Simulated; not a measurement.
Li on the 1x1 (100) surface of rock-salt TiC (cut with top plane C + Ti), one in a 2x2 cell, energies for each (37.6 Å²). Energies are against an atom of bcc Li, without zero-point or thermal terms; each row is named by its start. No converged result for: 2 more starts.

Host crystal: rock-salt TiC, a metal or without a clear band gap (PBE).

All values below come from PBE (plane waves to 420 eV, PAW).

Slab: 33 atoms, 6.6 Å thick at the start under the adsorbate (thin: gaps and levels are the slab's own); k 5x5x1, smearing 0.1 eV, dipole-corrected; 16 atoms held, the rest relaxed; each run with such symmetry as its start has; no spin, no spin-orbit, no U, no dispersion correction.

A negative adsorption energy means that the adsorbate is more stable on the surface than in its reference. Heights count from the host atoms within 0.3 Å of the top one.

```csv
starting site,E_ads (eV),height (Å),nearest host atom (Å),bonded to,Δ work function (eV),lateral drift (Å)
top C,-0.24,2.05,C 1.95,C + 4 Ti,-2.86,0.0
hollow C-C-Ti-Ti,-0.13,1.86,C 2.31,2 C + 2 Ti,-2.56,0.0
```
